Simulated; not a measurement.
Step 5 of a relaxation of a melt-quenched model of amorphous Si20O40 on bcc Ta (110). It is a model cell: composition and starting density were chosen by hand.

```
CELL_PARAMETERS angstrom
      9.95709     0.00000     0.00000
      0.00000     9.38764     0.00000
      0.00000     0.00000    18.78765
ATOMIC_POSITIONS crystal
  Ta 0.01603 0.97723 0.02417
  Ta 0.16869 0.24297 0.00529
  Ta 0.99651 0.49059 0.00520
  Ta 0.17559 0.73544 0.01186
  Ta 0.33555 0.97860 0.00835
  Ta 0.45761 0.23759 0.00856
  Ta 0.33448 0.49079 0.01015
  Ta 0.51611 0.72703 0.01651
  Ta 0.65149 0.99835 0.01939
  Ta 0.86831 0.22107 0.00306
  Ta 0.67560 0.46048 0.00572
  Ta 0.82703 0.73991 0.01074
  Ta 0.17302 0.98787 0.14190
  Ta 0.00481 0.23773 0.13677
  Ta 0.16852 0.48795 0.13437
  Ta 0.00214 0.73610 0.13546
  Ta 0.50158 0.98971 0.14016
  Ta 0.33332 0.23954 0.13790
  Ta 0.50222 0.48780 0.13277
  Ta 0.33537 0.73556 0.13628
  Ta 0.83604 0.98942 0.14145
  Ta 0.66952 0.24011 0.13558
  Ta 0.83672 0.48652 0.13325
  Ta 0.67125 0.73936 0.13886
  Ta 0.00347 0.99401 0.26813
  Ta 0.16846 0.24747 0.26091
  Ta 0.00237 0.49499 0.25686
  Ta 0.17069 0.74263 0.26056
  Ta 0.33734 0.99633 0.26193
  Ta 0.50682 0.24683 0.26184
  Ta 0.34025 0.49520 0.26212
  Ta 0.50427 0.74419 0.25944
  Ta 0.67332 0.99689 0.26512
  Ta 0.83903 0.24624 0.26447
  Ta 0.67107 0.49340 0.25778
  Ta 0.83790 0.74301 0.26035
  Ta 0.18204 0.01136 0.38721
  Ta 0.01277 0.25393 0.38951
  Ta 0.15941 0.51244 0.38061
  Ta 0.00054 0.77374 0.38798
  Ta 0.50038 0.01320 0.38429
  Ta 0.33087 0.26497 0.38394
  Ta 0.51380 0.50469 0.38511
  Ta 0.34285 0.75615 0.38557
  Ta 0.83377 0.01758 0.39270
  Ta 0.66653 0.25565 0.38880
  Ta 0.83976 0.50351 0.38476
  Ta 0.67077 0.76194 0.38522
  Si 0.63501 0.73753 0.61645
  Si 0.02070 0.05837 0.55505
  Si 0.50201 0.41587 0.84029
  Si 0.02959 0.13075 0.89663
  Si 0.83726 0.97784 0.92790
  Si 0.18747 0.81917 0.63199
  Si 0.38266 0.58691 0.55295
  Si 0.92894 0.62175 0.64355
  Si 0.35723 0.94064 0.77076
  Si 0.75309 0.88833 0.82317
  Si 0.42989 0.27188 0.53388
  Si 0.77044 0.15254 0.62739
  Si 0.60822 0.06115 0.55379
  Si 0.28733 0.10454 0.87919
  Si 0.57947 0.72681 0.78745
  Si 0.22262 0.52396 0.86739
  Si 0.94207 0.35650 0.55346
  Si 0.14827 0.91340 0.90569
  Si 0.61960 0.11281 0.77285
  Si 0.01836 0.73573 0.85207
  O  0.17887 0.34284 0.44586
  O  0.04683 0.74354 0.65406
  O  0.27869 0.87075 0.70071
  O  0.14988 0.96411 0.58602
  O  0.36468 0.41379 0.57475
  O  0.59653 0.73777 0.70056
  O  0.34217 0.08239 0.45047
  O  0.83269 0.82798 0.44633
  O  0.53424 0.62433 0.57843
  O  0.71470 0.16992 0.70760
  O  0.50563 0.83201 0.44331
  O  0.89661 0.79398 0.79812
  O  0.65849 0.07834 0.46799
  O  0.33956 0.43862 0.82305
  O  0.05730 0.23283 0.56298
  O  0.88796 0.35315 0.46901
  O  0.80845 0.31095 0.59889
  O  0.29753 0.63563 0.92467
  O  0.58342 0.55719 0.81242
  O  0.14341 0.42123 0.92690
  O  0.56466 0.26674 0.80964
  O  0.68170 0.58030 0.44354
  O  0.61082 0.89324 0.57758
  O  0.83634 0.40281 0.94539
  O  0.00597 0.58824 0.44041
  O  0.66145 0.22553 0.00475
  O  0.48080 0.04250 0.73972
  O  0.99247 0.50917 0.58304
  O  0.11449 0.60782 0.81601
  O  0.66776 0.64913 0.95541
  O  0.52236 0.33715 0.46576
  O  0.50804 0.40833 0.92957
  O  0.95728 0.65905 0.92712
  O  0.50870 0.90106 0.95500
  O  0.89815 0.04069 0.61782
  O  0.17516 0.82459 0.44287
  O  0.43265 0.79934 0.80767
  O  0.27539 0.70057 0.58611
  O  0.79189 0.69301 0.60617
  O  0.36671 0.59079 0.46454
```

Method: PBE, scalar-relativistic without spin-orbit coupling (plane waves to 420 eV, PAW). Sampling: a 2×2×1 Γ-centred mesh; Fermi-Dirac width 0.1 eV; no spin polarisation.

Q: Predict the force on each atom.

A: 
```tsv
atom	Fx	Fy	Fz
Ta1	-0.02	-0.02	-0.11
Ta2	0.05	-0.25	0.04
Ta3	0.03	-0.04	0.05
Ta4	-0.10	-0.01	0.07
Ta5	0.05	0.07	-0.04
Ta6	0.06	0.02	0.19
Ta7	-0.09	-0.09	0.03
Ta8	-0.12	0.03	0.07
Ta9	-0.02	0.00	-0.03
Ta10	0.03	-0.01	-0.14
Ta11	-0.05	0.10	0.11
Ta12	0.03	0.10	0.07
Ta13	-0.03	0.00	0.04
Ta14	-0.02	-0.01	0.00
Ta15	0.04	0.03	0.05
Ta16	0.01	0.03	0.04
Ta17	-0.04	-0.02	-0.04
Ta18	-0.03	0.01	0.03
Ta19	-0.01	0.03	0.04
Ta20	0.03	0.00	-0.01
Ta21	0.04	0.05	-0.01
Ta22	0.02	0.04	-0.16
Ta23	0.02	0.01	0.14
Ta24	0.00	-0.02	0.00
Ta25	-0.01	0.03	-0.05
Ta26	0.02	0.00	-0.07
Ta27	-0.02	-0.01	-0.05
Ta28	-0.01	0.03	0.02
Ta29	-0.02	0.01	-0.04
Ta30	-0.01	0.02	0.02
Ta31	-0.01	0.01	-0.03
Ta32	0.02	0.02	-0.03
Ta33	-0.01	0.00	-0.01
Ta34	0.00	-0.01	0.04
Ta35	-0.02	0.05	0.00
Ta36	-0.01	-0.02	-0.04
Ta37	0.04	0.09	0.02
Ta38	0.06	-0.08	-0.07
Ta39	0.07	-0.16	0.00
Ta40	-0.01	-0.09	0.01
Ta41	0.08	0.03	0.00
Ta42	0.09	0.01	-0.12
Ta43	-0.04	-0.03	-0.10
Ta44	0.03	0.03	-0.01
Ta45	0.02	0.05	-0.07
Ta46	0.07	-0.10	-0.07
Ta47	0.03	0.05	0.02
Ta48	0.13	-0.01	-0.06
Si49	0.11	-0.08	-0.15
Si50	0.22	0.13	-0.31
Si51	0.07	-0.08	0.07
Si52	-0.11	0.01	-0.14
Si53	-0.06	-0.01	-0.10
Si54	0.19	0.12	-0.18
Si55	-0.24	0.14	-0.14
Si56	-0.03	0.03	-0.02
Si57	0.35	0.10	0.00
Si58	0.04	-0.02	0.03
Si59	0.07	-0.03	0.11
Si60	0.25	-0.21	0.00
Si61	0.20	-0.10	-0.13
Si62	-0.18	-0.43	-0.49
Si63	-0.05	0.11	0.08
Si64	-0.01	0.23	-0.06
Si65	0.07	0.06	-0.20
Si66	-0.19	-0.06	0.18
Si67	0.00	0.03	0.04
Si68	-0.20	0.10	-0.12
O69	0.04	0.01	0.08
O70	-0.02	0.06	0.06
O71	-0.34	0.34	0.24
O72	-0.10	-0.14	0.04
O73	0.22	-0.08	-0.19
O74	0.06	0.04	0.02
O75	0.01	0.07	0.13
O76	0.03	0.04	0.12
O77	0.02	0.00	-0.02
O78	0.14	-0.08	0.05
O79	-0.01	-0.07	0.10
O80	0.03	-0.11	0.09
O81	-0.08	0.01	0.15
O82	-0.10	-0.05	-0.12
O83	-0.09	-0.04	0.23
O84	-0.06	-0.08	0.12
O85	-0.09	0.20	0.20
O86	-0.19	-0.03	-0.18
O87	-0.22	-0.01	-0.21
O88	0.48	0.05	-0.10
O89	0.09	0.09	0.20
O90	-0.09	-0.08	0.07
O91	-0.46	0.19	0.31
O92	-0.01	0.00	-0.09
O93	-0.01	-0.05	0.09
O94	0.05	0.05	0.31
O95	0.05	-0.04	-0.35
O96	-0.02	0.01	0.05
O97	0.08	-0.21	0.25
O98	0.06	0.03	-0.15
O99	-0.42	-0.08	0.02
O100	-0.06	-0.17	-0.09
O101	0.30	-0.14	0.04
O102	0.01	-0.02	-0.07
O103	-0.17	0.23	-0.20
O104	0.00	0.01	0.07
O105	-0.06	0.03	-0.09
O106	0.11	-0.06	0.26
O107	-0.03	0.09	0.10
O108	-0.05	-0.01	0.19
```
(forces in eV/Å)
